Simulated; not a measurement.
**SiC (zinc blende, 3C), cut as truncated octahedron centred on an atom, 413 atoms under the ending, 2.02 nm across, dimers on {100} faces, H-ended**

Cell contents Si201C212H172 (585 atoms). The cell is periodic, with vacuum round the object.

Method: PBE, support functions at accuracy medium on the grid of 420 eV (PAW).

Basis: localised support functions (accuracy medium) on a full density matrix. k-points: zone centre alone; occupations: fixed; spin polarisation not allowed. Scalar-relativistic, no spin-orbit coupling.

| Quantity | Value |
|---|---|
| electronic character | not metallic |
| Kohn-Sham HOMO-LUMO gap | 2.32 eV |
| depth of the highest filled level under the vacuum level | 5.02 eV |
| depth of the lowest empty level under the vacuum level | 2.70 eV |
| weight of the highest filled level on the ending | 0.16 |
| weight of the lowest empty level on the ending | 0.07 |
| change of bonding against the cut | none |
| number of neighbours within 2.266 Å (ending not counted) | 2 for 12 atoms, 3 for 148 atoms, 4 for 253 atoms |
| mean C-C distance (least to greatest) | 1.630 Å (1.628 to 1.631) |
| mean C-Si distance (least to greatest) | 1.896 Å (1.840 to 1.931) |
| cost of relaxation and final run | about 4 core-hours (a rough figure) |
